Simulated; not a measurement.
Consider MgO in the rock salt structure (space group Fm-3m, No. 225; a = 4.204 Å).

The other end (x = 1) is SrO in the rock salt structure (space group Fm-3m, No. 225): 17.17 Å³/atom, gap 3.80 eV.

All numbers come from r2SCAN, no spin-orbit coupling.

Base values:

The shortest interatomic distance comes out as 2.102 Å and the band gap comes out as 5.68 eV. The valence-band top at Γ comes out as 0.00, 0.00, 0.00 eV.

The change: Sr replaces 50.0 % of the Mg, ordered in a cell of 8 atoms (starting symmetry C2/m) and fully relaxed.

Tabulated Pauling electronegativity and covalent radius: Mg 1.31, 1.41 Å; Sr 0.95, 1.95 Å.

Starting cell:

```yaml
crystal:
  lattice:
    - [0.00000, -2.36518, -2.36518]
    - [-2.36518, -2.36518, 4.73035]
    - [-4.73035, 2.36518, -2.36518]
  atoms:
    - { symbol: O, position: [0.00000, 0.00000, 0.00000] }
    - { symbol: O, position: [0.50000, 0.00000, 0.50000] }
    - { symbol: O, position: [0.75000, 0.50000, 0.25000] }
    - { symbol: O, position: [0.25000, 0.50000, 0.75000] }
    - { symbol: Mg, position: [0.87500, 0.75000, 0.62500] }
    - { symbol: Sr, position: [0.37500, 0.75000, 0.12500] }
    - { symbol: Mg, position: [0.62500, 0.25000, 0.87500] }
    - { symbol: Sr, position: [0.12500, 0.25000, 0.37500] }
```

Problem. What does the calculation give for the shortest interatomic distance after the change?

Solution. The shortest interatomic distance rises by 0.033 Å to 2.135 Å.

Problem. What does the calculation give for the band gap after the change?

Solution. The band gap falls by 1.67 eV, from 5.68 eV to 4.01 eV.

Problem. Predict the new mixing energy.

Solution. The mixing energy amounts to +0.246 eV/atom.

Problem. What does the calculation give for the valence-band top at Γ after the change?

Solution. The valence-band top at Γ (three highest levels, from the VBM) becomes 0.00, -0.09, -0.10 eV (base: 0.00, 0.00, 0.00 eV).

These are small ordered cells, not random alloys; other orderings at the same x differ. No phonon test of stability was made.
